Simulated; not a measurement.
Start from Nb in the bcc (W type) structure (space group Im-3m, No. 229; a = 3.248 Å; relaxed with 0.1 eV smearing). Axes: x, y, z lie along the cube axes.

The values are results of LDA, PAW, 420 eV (spin-orbit coupling left out), not measurements.

Before the change:

| Property | Value |
|---|---|
| Shortest interatomic distance | 2.813 Å |

Perturbation: a pure shear with ε_xy = ε_yx = 0.0057; the atoms relax in the strained cell.

Problem. Estimate the effect on the shortest interatomic distance and stress.

Solution. The shortest interatomic distance drops by 0.0107 Å, from 2.813 Å to 2.803 Å; the stress (xx, yy, zz, yz, xz, xy; compression positive) is (0.0, 0.0, 0.0, 0.0, 0.0, -0.1) GPa.

Stability against distortions was not tested. All final runs are without spin polarisation.
